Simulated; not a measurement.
Starting geometry of a relaxation of a model of amorphous Al28O44Ge, as a machine-learned potential (CHGNet) left it. It is a model cell: composition and starting density were chosen by hand, and all elements were melted together.

```yaml
crystal:
  lattice:
    - [9.31066, 0.00000, 0.00000]
    - [0.00000, 9.31066, 0.00000]
    - [0.00000, 0.00000, 9.31066]
  atoms:
    - { symbol: Al, position: [0.17209, 0.88080, 0.73139] }
    - { symbol: Al, position: [0.18605, 0.30478, 0.42930] }
    - { symbol: Al, position: [0.49964, 0.66681, 0.95513] }
    - { symbol: Al, position: [0.78120, 0.58739, 0.13602] }
    - { symbol: Al, position: [0.54570, 0.86190, 0.42946] }
    - { symbol: Al, position: [0.83103, 0.84349, 0.63748] }
    - { symbol: Al, position: [0.04620, 0.12865, 0.19385] }
    - { symbol: Al, position: [0.32632, 0.60863, 0.32909] }
    - { symbol: Al, position: [0.52794, 0.16047, 0.99582] }
    - { symbol: Al, position: [0.51998, 0.94044, 0.77319] }
    - { symbol: Al, position: [0.32957, 0.10526, 0.27693] }
    - { symbol: Al, position: [0.49184, 0.38750, 0.78731] }
    - { symbol: Al, position: [0.83015, 0.31909, 0.00646] }
    - { symbol: Al, position: [0.84849, 0.54146, 0.78101] }
    - { symbol: Al, position: [0.32539, 0.39024, 0.04961] }
    - { symbol: Al, position: [0.86276, 0.86422, 0.30070] }
    - { symbol: Al, position: [0.53262, 0.33875, 0.28915] }
    - { symbol: Al, position: [0.83249, 0.10565, 0.81224] }
    - { symbol: Al, position: [0.84259, 0.34951, 0.32091] }
    - { symbol: Al, position: [0.99301, 0.10377, 0.51390] }
    - { symbol: Al, position: [0.54041, 0.86892, 0.14101] }
    - { symbol: Al, position: [0.10321, 0.34706, 0.81061] }
    - { symbol: Al, position: [0.03738, 0.63459, 0.38217] }
    - { symbol: Al, position: [0.21355, 0.82380, 0.10976] }
    - { symbol: Al, position: [0.34976, 0.14929, 0.60261] }
    - { symbol: Al, position: [0.20730, 0.54369, 0.63929] }
    - { symbol: Al, position: [0.64812, 0.17074, 0.55834] }
    - { symbol: Al, position: [0.54146, 0.63670, 0.62834] }
    - { symbol: O, position: [0.52565, 0.01666, 0.54277] }
    - { symbol: O, position: [0.95158, 0.25113, 0.86416] }
    - { symbol: O, position: [0.69177, 0.22095, 0.92087] }
    - { symbol: O, position: [0.53004, 0.97406, 0.97528] }
    - { symbol: O, position: [0.49817, 0.75080, 0.78512] }
    - { symbol: O, position: [0.19282, 0.09541, 0.47618] }
    - { symbol: O, position: [0.48446, 0.18965, 0.17657] }
    - { symbol: O, position: [0.67109, 0.76730, 0.55742] }
    - { symbol: O, position: [0.92835, 0.77236, 0.45793] }
    - { symbol: O, position: [0.64628, 0.71044, 0.06940] }
    - { symbol: O, position: [0.91044, 0.75932, 0.13689] }
    - { symbol: O, position: [0.21167, 0.30276, 0.65322] }
    - { symbol: O, position: [0.71246, 0.96303, 0.75159] }
    - { symbol: O, position: [0.47555, 0.48620, 0.95187] }
    - { symbol: O, position: [0.66941, 0.50526, 0.71519] }
    - { symbol: O, position: [0.00034, 0.96421, 0.67304] }
    - { symbol: O, position: [0.82770, 0.15626, 0.61681] }
    - { symbol: O, position: [0.39404, 0.46792, 0.22257] }
    - { symbol: O, position: [0.38340, 0.75286, 0.07840] }
    - { symbol: O, position: [0.02153, 0.49392, 0.70914] }
    - { symbol: O, position: [0.18795, 0.00491, 0.15192] }
    - { symbol: O, position: [0.18739, 0.72875, 0.62889] }
    - { symbol: O, position: [0.17357, 0.70937, 0.26266] }
    - { symbol: O, position: [0.90116, 0.53487, 0.29448] }
    - { symbol: O, position: [0.67779, 0.88493, 0.28514] }
    - { symbol: O, position: [0.38861, 0.25643, 0.42238] }
    - { symbol: O, position: [0.12739, 0.81934, 0.92698] }
    - { symbol: O, position: [0.45272, 0.68617, 0.44520] }
    - { symbol: O, position: [0.42166, 0.93238, 0.28856] }
    - { symbol: O, position: [0.99118, 0.28795, 0.43651] }
    - { symbol: O, position: [0.67841, 0.28536, 0.41029] }
    - { symbol: O, position: [0.84650, 0.50584, 0.97019] }
    - { symbol: O, position: [0.18522, 0.51020, 0.44215] }
    - { symbol: O, position: [0.95039, 0.02662, 0.33304] }
    - { symbol: O, position: [0.19354, 0.25439, 0.23179] }
    - { symbol: O, position: [0.38525, 0.25279, 0.91869] }
    - { symbol: O, position: [0.32777, 0.99625, 0.73525] }
    - { symbol: O, position: [0.17081, 0.43672, 0.95954] }
    - { symbol: O, position: [0.87030, 0.73409, 0.79757] }
    - { symbol: O, position: [0.68956, 0.41897, 0.18519] }
    - { symbol: O, position: [0.90613, 0.25173, 0.16279] }
    - { symbol: O, position: [0.39500, 0.51252, 0.67189] }
    - { symbol: O, position: [0.89355, 0.00674, 0.97767] }
    - { symbol: O, position: [0.51713, 0.23406, 0.67977] }
    - { symbol: Ge, position: [0.93463, 0.82807, 0.95618] }
```

The numbers are results of PBE, scalar-relativistic without spin-orbit coupling (plane waves to 420 eV, PAW), not measurements. Sampling: the zone centre alone; Fermi-Dirac width 0.02 eV; no spin polarisation. The cell may change its shape at fixed volume.

Bonds are counted up to Al-Al 2.66 Å, Al-O 2.44 Å, Al-Ge 2.65 Å, O-O 1.58 Å, O-Ge 2.23 Å, Ge-Ge 2.81 Å. Two cations that share two anions don't count as bonded, nor two that share one unless they lie closer than Al-Al 2.59 Å, Al-Ge 2.58 Å, Ge-Ge 2.57 Å.

Question: What does the relaxation do?

Answer: The energy falls by 28 meV/atom in 17 steps, and the largest force component goes from 0.33 to 0.027 eV/Å. The run converged. Stress components of up to 1.8 GPa stay. Mean coordination at one set of cut-offs (metal atoms count anions alone where O, N, F or Cl are present): Al 4.71 to 4.79, O 3.09 to 3.14, Ge 4.00 to 4.00.

Question: Which 12 atoms move most, and how (Å, apart from the cell's own change and a common shift)?

Answer: 
| atom | dx | dy | dz |
|---|---|---|---|
| Al12 | -0.76 | -0.33 | -0.03 |
| O43 | 0.38 | 0.53 | -0.47 |
| O36 | -0.38 | 0.55 | 0.32 |
| O29 | -0.07 | 0.36 | -0.51 |
| Al3 | -0.07 | -0.44 | 0.10 |
| O47 | -0.01 | -0.39 | 0.23 |
| O40 | 0.17 | -0.23 | 0.33 |
| Al10 | 0.12 | -0.40 | 0.09 |
| O41 | 0.13 | -0.08 | 0.39 |
| O65 | 0.24 | -0.25 | -0.23 |
| O71 | 0.34 | 0.18 | 0.12 |
| O64 | -0.21 | -0.30 | 0.18 |
